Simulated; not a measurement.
Consider LiCl in the rock salt structure (space group Fm-3m, No. 225).

```
LiCl
1.0
    0.00000     2.53210     2.53210
    2.53210     0.00000     2.53210
    2.53210     2.53210     0.00000
Li Cl
1 1
Direct
  0.00000   0.00000   0.00000
  0.50000   0.50000   0.50000
```

Cartesian axes are those of the cell as printed.

Level of theory: PBEsol (PAW, spin-orbit coupling left out).

Before the change:

* **Valley order**: Γ 6.35 eV; L along ⟨111⟩ 6.58 eV; X along ⟨100⟩ 7.78 eV

It is then changed as follows: biaxial strain −3.00 %, plane normal [001], relaxed out of plane (Cartesian); in-plane vectors clamped, the third vector and the atoms free.

Question: What happens to the valley order, energy relative to the base, out-of-plane strain and valence-band top at Γ?

Answer: The valley order (the lowest conduction-band minima on the path, energy above the VBM, named in the base's zone) becomes Γ 6.51 eV; L along [1-1-1] 6.52 eV; X along [100] 7.75 eV; X along [001] 7.91 eV (base: Γ 6.35 eV; L along ⟨111⟩ 6.58 eV; X along ⟨100⟩ 7.78 eV); the energy grows by 7.3 meV/atom; the out-of-plane strain is +2.13 %; the valence-band top at Γ (three highest levels, from the VBM) amounts to 0.00, -0.13, -0.13 eV.

The levels and masses belong to the bands next to the band gap. No phonon test of stability was made.
